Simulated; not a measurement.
Antifluorite Rb₂S, treated with RPBE (PAW).

Run with plane-wave cutoff 520 eV, 8×8×8 k mesh, Fermi–Dirac smearing 0.01 eV, scalar-relativistic PAW data made under PBE.

Energies at three volumes about the minimum:

```
V (Å³/atom)  E − E_lowest (meV/atom)
-----------  -----------------------
42.101                          0.73
42.961                          0.00
43.820                          0.68
```

Q: Fit a parabola by hand: where is the minimum, what lattice constant follows, and what is the bulk modulus?

A: Slopes: (0.00 − 0.73)/(42.961 − 42.101) = -0.849 and (0.68 − 0.00)/(43.820 − 42.961) = 0.792 meV/Å³. Curvature E″ = 2 × (0.792 − (-0.849))/(43.820 − 42.101) = 1.909 meV/Å⁶. From the middle of the first interval, the slope vanishes at V0 = 42.5310 − (-0.849)/1.909 = 42.976 Å³/atom. B = V0 E″ = 42.976 × 1.909 meV/Å³ × 0.1602 GPa per meV/Å³ = 13.1 GPa. With 12 atoms in the cube, a = (12 × 42.976)^(1/3) = 8.019 Å. The full Birch–Murnaghan fit to all volumes gives V0 = 42.963 Å³/atom and B0 = 13.1 GPa.

Note: the cell is over a tenth larger than the published one: the level's own overestimate first of all, though another phase or state, or a fault of the published cell, is possible.
